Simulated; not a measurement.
The reference is RuSi (space group P2_13, No. 198; a = 4.706 Å). Axes: x, y, z lie along the cube axes.

Levels (PAW, earlier PAW set): r2SCAN (500 eV, spin-orbit coupling left out); HSE06 (420 eV, no spin-orbit coupling).

Its gap is 0.31 eV with r2SCAN and 0.78 eV with HSE06.

It is then changed as follows: uniaxial stress, 3 GPa tension along z; all other stress components relax to zero.

With r2SCAN the gap becomes 0.23 eV.

If the HSE06 correction stayed the same, what would the HSE06 gap be, and what does the HSE06 run give?

A rigid correction of +0.47 eV gives 0.70 eV. The HSE06 run gives 0.65 eV, so the correction appears to change by -0.05 eV. The HSE06 k-meshes differ (6×6×6 for the reference, 6×6×4 under tension), so part or all of this small change may come from the mesh.

Single points use the geometry relaxed with r2SCAN. The hybrid gap comes from the SCF mesh plus the semilocal run's edge points and a few special points and is an upper bound. Load acts through the strain it causes; cell and atoms are relaxed under it. Beyond what the load breaks, stability against distortions was not tested. A zero or small gap of RuSi under uniaxial stress, 3 GPa tension along z can be the functional's error rather than a property of the material.
